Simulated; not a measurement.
```xyz
16
Lattice="0.0000 4.2910 4.2910 4.2910 0.0000 4.2910 4.2910 4.2910 0.0000" Properties=species:S:1:pos:R:3 pbc="T T T"
Mg     0.0000     0.0000     0.0000
Mg     2.1455     2.1455     0.0000
Zn     2.1455     0.0000     2.1455
Mg     4.2910     2.1455     2.1455
Zn     0.0000     2.1455     2.1455
Mg     2.1455     4.2910     2.1455
Zn     2.1455     2.1455     4.2910
Zn     4.2910     4.2910     4.2910
O      2.1697     2.1697     2.1213
O      4.2668     4.2668     2.1213
O      4.3152     2.1213     4.2668
O      6.4608     4.2668     4.3152
O      2.1213     4.3152     4.2668
O      4.2668     6.4608     4.3152
O      4.3152     4.3152     6.4608
O      6.4123     6.4123     6.4608
```

The mixing enthalpy is taken against the end members in the rock salt type (which need not be the stable form of ZnO), relaxed in the same cell and mesh.

All values below come from PBE (plane waves to 420 eV, PAW). Scalar-relativistic, without spin–orbit coupling; PBE gaps are too small against experiment. Its k-point mesh 4×4×4, Fermi–Dirac width 0.01 eV.

Task: Give the composition and order of this alloy cell, and its volume, bond lengths, mixing enthalpy and gap.

Result: A 16-atom cell of (Mg,Zn)O started in the rock salt structure, site fractions Mg 0.500, Zn 0.500, short-range order 0.00 in the first shell of the mixed sites (0 is random, a negative value favours unlike neighbours), space group Fd-3m at the end, an ordered arrangement that its symmetry holds.
| Item | Result |
|---|---|
| volume per atom | 9.88 Å³ |
| Mg–O bonds | 2.122 Å on average, from 2.122 to 2.122 (24) |
| O–Zn bonds | 2.170 Å on average, from 2.170 to 2.170 (24) |
| mixing enthalpy per site of the mixed sublattice | -6 meV |
| departure of the mean lattice parameter from Vegard's line | under 0.15 %, inside the noise of the relaxations |
| PBE gap over the mesh and listed points off it | 2.52 eV |
